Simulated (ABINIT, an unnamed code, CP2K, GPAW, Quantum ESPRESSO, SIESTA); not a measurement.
One structure in several programs: PNO (P1, 6 atoms in the cell)

Self-consistent single point, at a second geometry (atoms moved at random). First geometry:

```
PNO
1.0
   -2.22378     2.38856     3.50218
    2.22378    -2.38856     3.50218
    2.22378     2.38856    -3.50218
P N O
2 2 2
Direct
  0.61083   0.86083   0.75000
  0.88917   0.63917   0.25000
  0.75000   0.89204   0.14204
  0.25000   0.60796   0.35796
  0.87288   0.75000   0.62288
  0.62712   0.25000   0.87712
```

Second geometry:
```
CELL_PARAMETERS angstrom
     -2.22378     2.38856     3.50218
      2.22378    -2.38856     3.50218
      2.22378     2.38856    -3.50218
ATOMIC_POSITIONS crystal
  P  0.61862 0.86284 0.75599
  P  0.88569 0.62985 0.24206
  N  0.73055 0.88211 0.12493
  N  0.25436 0.62594 0.36191
  O  0.87865 0.74319 0.63830
  O  0.63214 0.25606 0.87681
```

Shared settings, as the unnamed code writes them: kpoints.mp_grid.grid = 5 5 5; scf.occupations.method = fixed. Potentials and cutoffs stand in the table.

```json
[
 {"code": "CP2K", "model": "LDA (Pade form), GPW, DZVP-MOLOPT-SR-GTH basis, GTH-PADE potentials (GTH_POTENTIALS)", "ΔF from the first geometry (meV/atom)": "38.5", "pressure (GPa)": "1.59", "largest force (eV/Å)": "3.200", "gap on the mesh (eV)": "4.904", "cutoff": "grid 450 Ry"},
 {"code": "Quantum ESPRESSO", "model": "LDA (PZ), GBRV 1.5 ultrasoft (LDA) pseudopotentials", "ΔF from the first geometry (meV/atom)": "39.1", "pressure (GPa)": "1.67", "largest force (eV/Å)": "3.262", "gap on the mesh (eV)": "4.959", "cutoff": "40 Ry"},
 {"code": "GPAW", "model": "LDA (Perdew-Wang 92), GPAW PAW datasets LDA (gpaw-data 1.0.1)", "ΔF from the first geometry (meV/atom)": "40.3", "pressure (GPa)": "–", "largest force (eV/Å)": "3.383", "gap on the mesh (eV)": "4.952", "cutoff": "950 eV"},
 {"code": "unnamed code", "model": "LDA (PW92), default PAW files made with PBE", "ΔF from the first geometry (meV/atom)": "39.1", "pressure (GPa)": "0.08", "largest force (eV/Å)": "3.209", "gap on the mesh (eV)": "4.957", "cutoff": "default"},
 {"code": "SIESTA", "model": "LDA PW92, numerical atomic orbitals DZP, PseudoDojo LDA standard norm-conserving potentials (rewritten from UPF to PSML)", "ΔF from the first geometry (meV/atom)": "40.5", "pressure (GPa)": "3.41", "largest force (eV/Å)": "3.538", "gap on the mesh (eV)": "4.832", "cutoff": "grid 350 Ry"},
 {"code": "ABINIT", "model": "LDA (PW92), norm-conserving pseudopotentials (PseudoDojo nc-sr-04 LDA standard)", "ΔF from the first geometry (meV/atom)": "38.6", "pressure (GPa)": "-0.44", "largest force (eV/Å)": "3.141", "gap on the mesh (eV)": "4.961", "cutoff": "84 Ry"}
]
```

Size of the force on each atom (eV/Å): Sizes of forces hide their directions.

```
code                 P1     P2     N3     N4     O5     O6
----------------  -----  -----  -----  -----  -----  -----
CP2K              1.745  2.928  3.200  0.853  2.202  1.640
Quantum ESPRESSO  1.823  2.785  3.262  0.857  2.260  1.639
GPAW              1.861  2.979  3.383  0.914  2.352  1.782
unnamed           1.795  2.739  3.209  0.846  2.241  1.595
SIESTA            1.850  2.961  3.538  1.031  2.298  1.803
ABINIT            1.777  2.639  3.141  0.824  2.217  1.541
```

A dash marks a value that a program does not give, or that is left out as unsure.

Gaps are read on the mesh.

The spread over the programs that give each value: ΔF from the first geometry within 2.0 meV/atom; pressure within 3.85 GPa; largest force within 0.397 eV/Å; gap on the mesh within 0.129 eV.

CP2K and SIESTA use small atom-centred bases, whose incompleteness enters pressures, forces and empty levels differently from a plane-wave cutoff. The unnamed code's pressure is given at a fixed set of plane waves, as the other plane-wave codes print theirs; with its correction for the finite basis it is 0.86 GPa (the shift of 0.78 GPa shows how far the cutoff is from converged). The pressure of GPAW is left out: its cutoff lies under the one at which its stress was checked. The same LDA comes in different parametrisations, which differ slightly. In the pressure, CP2K (by 1.50), Quantum ESPRESSO (by 1.59) and SIESTA (by 3.33) lie more than 1 GPa from the median of the plane-wave programs. In the gap, SIESTA (by 0.126) lies more than 0.12 eV from the median of the plane-wave programs. In the force vectors, CP2K (by 0.345), GPAW (by 0.284), SIESTA (by 0.515) and ABINIT (by 0.197) lie more than 0.08 eV/Å from the median of the plane-wave programs.

The starting cell comes from a database of computed structures (which also holds hypothetical and non-ambient phases and stackings), without a prior relaxation at this level. For this run, on top of that: atoms moved at random.

Keys are those of the unnamed code.
